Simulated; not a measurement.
## Response to strain in SnTe

Base system: SnTe in the rock salt structure (space group Fm-3m, No. 225; a = 6.3702 Å). Axes: x, y, z lie along the cube axes.

Strains are applied to the cell and any free atomic positions relax; under biaxial strain the out-of-plane vector relaxes too.

Computed with Kohn–Sham DFT with the r2SCAN functional, run with PAW and 500 eV plane waves, no SOC.

Notes on the quantities. energy relative to the base: free energy F; pressure: mean of the normal stresses, compression positive.

```tsv
case	space group	band gap	energy relative to the base	pressure
base	Fm-3m (No. 225)	0.13 eV	0 meV/atom	0.00 GPa
biaxial strain +0.51 %, plane normal [001], relaxed out of plane	I4/mmm (No. 139)	(withheld)	(withheld)	(withheld)
biaxial strain +0.92 %, plane normal [111], relaxed out of plane	R-3m (No. 166)	zero	+1.2 meV/atom	-0.4 GPa
isotropic strain −1.05 %	Fm-3m (No. 225)	zero	+4.6 meV/atom	1.5 GPa
isotropic strain +0.17 %	Fm-3m (No. 225)	0.15 eV	+0.1 meV/atom	-0.22 GPa
isotropic strain +1.05 %	Fm-3m (No. 225)	0.23 eV	+4.3 meV/atom	-1.29 GPa
isotropic strain +5.85 %	Fm-3m (No. 225)	0.57 eV	+113 meV/atom	-5.18 GPa
uniaxial strain ε_yy = −2.98 %	I4/mmm (No. 139)	zero	+13 meV/atom	1.6 GPa
uniaxial strain ε_yy = +3.70 %	I4/mmm (No. 139)	0.14 eV	+15 meV/atom	-1.32 GPa
uniaxial strain ε_zz = +0.88 %	I4/mmm (No. 139)	0.15 eV	+1.0 meV/atom	-0.37 GPa
```

Task: What belongs in the blanks?

Result: 
- biaxial strain +0.51 %, plane normal [001], relaxed out of plane, band gap: 0.16 eV
- biaxial strain +0.51 %, plane normal [001], relaxed out of plane, energy relative to the base: +0.7 meV/atom
- biaxial strain +0.51 %, plane normal [001], relaxed out of plane, pressure: -0.42 GPa

Spin-orbit coupling, missing from these runs, matters here: in real rock salt SnTe the band edges at L are inverted, and the gap near equilibrium shrinks on expansion instead of growing as in the table. Whether these cells are dynamically stable was not tested. All final runs are without spin polarisation. Gaps under 0.05 eV, about the width of the smearing, are given as zero. SnTe is truly a narrow-gap semiconductor, but the zero gaps here belong to this level without spin-orbit coupling and don't show that the strained material is a metal.
